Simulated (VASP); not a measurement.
**K2S: transverse stress against strain**

K2S (antifluorite, Fm-3m, 32.885 Å³/atom and stress up to 0.07 GPa in the relaxed cell, cube axes along x, y and z) under a strain ε along a cube axis (axis z), the other axes held. PBEsol in VASP (plane waves, PAW), 480 eV, 8×8×8 Γ-centred mesh, Gaussian smearing 0.05 eV; ions are relaxed, or left where forces stay under 0.02 eV/Å, within the symmetry of each cell. Stress is positive for a compressed cell.

Here s stands for strain and y for stress xx.

| strain (%) | stress xx (GPa) |
|---|---|
| -3.00 | ? |
| -1.50 | 0.27 |
| -1.00 | 0.20 |
| -0.50 | 0.13 |
| 0.00 | 0.07 |
| 0.50 | 0.01 |
| 1.00 | -0.05 |
| 1.50 | -0.11 |

The 7 complete rows are fitted with a straight line, y against s. Means: s 0, y 0.074. About the means, the sum of products is -0.88000 and the sum of squares of s is 7.0000; the slope is their ratio. Least squares gives y = 0.074 - 0.1257·s. Residuals (row less fit): 0.007, 0.000, -0.007, -0.004, -0.001, 0.002, 0.005; standard error 0.005 (degrees of freedom: 5). The slope gives the elastic constant C12 = 12.6 ± 0.2 GPa (± standard error of the fit, which holds the terms cut off).

### Question
Estimate the missing y (s = -3.00); what did the run itself give?

### Answer
y = 0.074 - 0.1257 × (-3.0) = 0.451 GPa. The calculation gives 0.48 GPa, 0.029 GPa above the prediction (4.9 % of the range of y in the table). The row lies outside the fitted rows, so this is an extrapolation. The scatter of the fitted rows lies at the last printed digit.

A polynomial of degree 2 through the 12 other runs of the series gives 0.48 there, so most of the miss is curvature that the fit leaves out. Rows are the converged runs of the series near zero and its far end, less any whose ions stayed unrelaxed beside relaxed ones; series whose fitted rows scatter by over a few per cent of the range, as at a crossing or softening among them, aren't shown in this form. Most that stay on the fit to the last digits aren't either.
